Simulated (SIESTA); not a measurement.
SIESTA run on CsPbI₃ (P4mm, 5 atoms in the cell): relaxation of the atoms.

Method: GGA PBE, numerical atomic orbitals DZP, PseudoDojo PBE standard norm-conserving potentials (rewritten from UPF to PSML) in SIESTA.

The change in words: one atom moved by 0.15 angstrom; MD.TypeOfRun: default → FIRE; MD.Steps: default → 40; MD.MaxForceTol: default → 0.001 eV/Ang. Reference geometry:
```xyz
5
Lattice="6.2585 0.0000 0.0000 0.0000 6.2585 0.0000 0.0000 0.0000 6.2585" Properties=species:S:1:pos:R:3 pbc="T T T"
Cs     0.0000     0.0000     0.0000
Pb     3.1293     3.1293     3.1293
I      3.1293     0.0000     3.1293
I      0.0000     3.1293     3.1293
I      3.1293     3.1293     0.0000
```

Reference input (self-consistent single point, DFT, GGA PBE, numerical atomic orbitals DZP, PseudoDojo PBE standard norm-conserving potentials (rewritten from UPF to PSML)): XC.functional = GGA; XC.authors = PBE; potentials = PseudoDojo PBE standard; PAO.BasisSize = DZP; PAO.EnergyShift = 0.005 Ry; MeshCutoff = 300 Ry; kgrid.MonkhorstPack = 4 4 4; OccupationFunction = FD; ElectronicTemperature = 0.01 eV; MaxSCFIterations = 150; SCF.Mixer.Method = Pulay; SCF.Mixer.Weight = 0.25. This run's input differs from it in these lines:

```diff
@@ -19,3 +19,3 @@
 %block AtomicCoordinatesAndAtomicSpecies
-     0.000000000    0.000000000    0.000000000  1
+     0.000000000    0.000000000    0.149998668  1
      3.129275000    3.129275000    3.129275000  2
@@ -45,2 +45,5 @@
 Diag.ParallelOverK           true
+MD.TypeOfRun                 FIRE
+MD.Steps                     40
+MD.MaxForceTol               0.001 eV/Ang
 WriteForces                  true
```

Log, with long lists cut:

```
        iscf     Eharris(eV)        E_KS(eV)     FreeEng(eV)     dDmax    Ef(eV) dHmax(eV)
   scf:    1    -3598.596044    -3596.563695    -3596.563695  0.798549 -3.427733  3.873422
   scf:    2    -3597.198259    -3596.904538    -3596.904538  0.037653 -3.823972  2.173174
   scf:    3    -3597.123130    -3597.049538    -3597.049538  0.051505 -4.385310  0.296156
   scf:    4    -3597.055431    -3597.053423    -3597.053423  0.014017 -4.530879  0.120608
   scf:    5    -3597.054051    -3597.053921    -3597.053921  0.004273 -4.578338  0.032080
   scf:    6    -3597.054010    -3597.053980    -3597.053980  0.001839 -4.583111  0.004459
   scf:    7    -3597.053980    -3597.053980    -3597.053980  0.000146 -4.581537  0.005205
   scf:    8    -3597.053981    -3597.053981    -3597.053981  0.000080 -4.581489  0.000778
   scf:    9    -3597.053981    -3597.053981    -3597.053981  0.000028 -4.581242  0.000032
   scf:   10    -3597.053981    -3597.053981    -3597.053981  0.000003 -4.581245  0.000021
SCF Convergence by DM+H criterion
max |DM_out - DM_in|         :     0.0000033553
max |H_out - H_in|      (eV) :     0.0000210679
SCF cycle converged after 10 iterations

Using DM_out to compute the final energy and forces

siesta: E_KS(eV) =            -3597.0540

siesta: E_KS - E_eggbox =     -3597.0540

siesta: Atomic forces (eV/Ang):
     1   -0.000000    0.000000   -0.023305
   [... lines left out ...]
outcell: Cell volume (Ang**3)        :    245.1439
        iscf     Eharris(eV)        E_KS(eV)     FreeEng(eV)     dDmax    Ef(eV) dHmax(eV)
siesta: FreeEng =     -3597.056466
siesta: Cell volume =        245.143949 Ang**3
siesta:          13.50846375         14.41356412  kBar
   [... lines left out ...]

              0.098   0.194

Species: I
Atom  Qatom  Qorb
               5s      5s      5py     5pz     5px     5py     5pz     5px
               5Pdxy   5Pdyz   5Pdz2   5Pdxz   5Pdx2-y2
   3  6.996   1.717   0.102   1.489   1.777   1.796   0.051   0.013   0.006
              0.008   0.009   0.009   0.002   0.018
   4  6.996   1.717   0.102   1.796   1.777   1.489   0.006   0.013   0.051
              0.008   0.002   0.009   0.009   0.018
   5  6.999   1.715   0.102   1.799   1.474   1.799   0.002   0.059   0.002
              0.002   0.008   0.024   0.008   0.005

mulliken: Qtot =       44.000

Mulliken Atomic Populations:
Atom #   charge [q] valence [e]  Species
     1     0.204053    8.795947  Cs
     2    -0.213981   14.213981  Pb
     3     0.004493    6.995507  I
     4     0.004492    6.995508  I
     5     0.000942    6.999058  I
 Total     0.000000
```

The relaxation ended unconverged: it used up its 40 steps with a largest force of 0.13 eV/Å left, against a threshold of 0.001 eV/Å. The closing energy, pressure and charges belong to that unrelaxed geometry.

The starting cell is that of the ideal cubic perovskite, not of the phase stable at room temperature, and was held fixed. It has typed, rounded lattice constants, without a prior relaxation at this level. Its lattice was rescaled by up to half a per cent. For this run, on top of that: one atom moved by 0.15 angstrom. Values carry the incompleteness of an atom-centred basis. The Mulliken charges depend strongly on that basis: the negative Pb and nearly neutral I are artefacts of how overlapping orbitals share the electrons, not the true ionic charges.

Cost on one core of a shared machine: roughly 30 min.
